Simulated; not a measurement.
# By hand: formation energy of HC (C222₁) from the elements

We look at the formation energy of HC (C222₁) from the elements. Reaction: C (graphite) + 1/2 H2 (gas) → HC (C222₁). A negative value means that the right-hand side lies lower. The value is per atom of the solid.

HC (C222₁), 56 atoms in the primitive cell, which is half the conventional one; this is a structure built by hand that this text hasn't matched to a measured one. Conventional cell: a = 6.3506 Å, b = 11.0366 Å, c = 11.4262 Å, α = β = γ = 90.00°.

Method: PAW, neutral cells at 0 K with nuclei at rest, on structures from PBE+D3(BJ). The program runs with its default PAW set. Other levels take these structures, unless marked own geometry. Larger cells are relaxed from a start prepared with the learned potential CHGNet, on a coarser mesh till forces fall under 0.03 eV/Å, which some starts already meet.

Total energies of the cells in eV, at zero smearing width. They compare only within one column; the weights balance every element.

```csv
cell,atoms,weight,PBE+D3(BJ),r2SCAN+D4 (own geometry)
HC (C222₁),56,+1,-7477.95672,-7497.98263
C (graphite),4,−7,-1004.33912,-1006.97076
H2 (gas),2,−14,-31.74691,-31.89183
```

PBE+D3(BJ): (-7477.95672) − 7 × (-1004.33912) − 14 × (-31.74691) = -3.126 eV; dividing by 56 atoms gives -0.06 eV/atom.

r2SCAN+D4 (own geometry): (-7497.98263) − 7 × (-1006.97076) − 14 × (-31.89183) = -2.702 eV; dividing by 56 atoms gives -0.05 eV/atom.

What follows from the PBE+D3(BJ) value: A formula unit of HC has 2 atoms, so it forms with -0.0558 × 2 = -0.112 eV, or -10.8 kJ/mol at 96.485 kJ/mol per eV.
